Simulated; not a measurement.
Starting structure for the (100) surface of germanium, 1 pair of surface atoms bonded, Ga on one of 2 atoms under the surface, Cl on every dangling bond (bottom of the slab: built like the top, H on every dangling bond, free).

```
CELL_PARAMETERS angstrom
      8.14587     0.00000     0.00000
      0.00000     4.07294     0.00000
      0.00000     0.00000    33.00000
ATOMIC_POSITIONS crystal
  Ge 0.34679 0.00000 0.29417
  Ge 0.65321 0.00000 0.29417
  Ge 0.25000 0.50000 0.33781
  Ge 0.75000 0.50000 0.33781
  Ge 0.50000 0.50000 0.38144
  Ge 0.00000 0.50000 0.38144
  Ge 0.50000 0.00000 0.42508
  Ge 0.00000 0.00000 0.42508
  Ge 0.75000 0.00000 0.46872
  Ge 0.25000 0.00000 0.46872
  Ge 0.75000 0.50000 0.51235
  Ge 0.25000 0.50000 0.51235
  Ge 0.00000 0.50000 0.55599
  Ge 0.50000 0.50000 0.55599
  Ge 0.00000 0.00000 0.59963
  Ge 0.50000 0.00000 0.59963
  Ga 0.25000 0.00000 0.64326
  Ge 0.75000 0.00000 0.64326
  Ge 0.34679 0.50000 0.68690
  Ge 0.65321 0.50000 0.68690
  H  0.29356 0.00000 0.24845
  H  0.70644 0.00000 0.24845
  Cl 0.27152 0.50000 0.75155
  Cl 0.72848 0.50000 0.75155
```

Computed with PBE (plane waves to 420 eV, PAW).

Set-up: 24 atoms, 16.6 Å thick at the start with caps and adatoms; mesh 4x7x1; 0.025 eV smearing; dipole correction on; 4 atoms held, the rest relaxed; held to the start's symmetry, so lower structures may exist; spin-polarised, no spin-orbit, no U. Held atoms (counted from 1): 9, 10, 11, 12.

Task: Which atoms move most when this structure relaxes, how far, and what energy is gained?

Result: the energy falls by 0.56 eV; like top atoms buckled by 0.3 Å. In PBE it lies 0.04 eV a 1x1 cell over the lowest computed structure of the same composition (1 pair of surface atoms bonded, Ga on one of 2 atoms of the third shell, Cl on every dangling bond). Moves over a fifth of the largest (Å, atoms counted from 1):

```
atom     Δx    Δy     Δz
----  -----  ----  -----
Cl24   0.48  0.00  -0.35
H21   -0.11  0.00   0.20
H22    0.11  0.00   0.20
Ge20   0.08  0.00  -0.15
Ge1   -0.02  0.00   0.15
Ge2    0.01  0.00   0.15
Ge6    0.00  0.00  -0.13
Ge15   0.04  0.00   0.12
```

Path of the relaxation:

```tsv
step	E − E_final (eV)	largest force component (eV/Å)
1	0.555	1.024
2	0.091	0.610
3	0.018	0.104
4	0.003	0.091
5	0.001	0.044
6	0.000	0.020
```
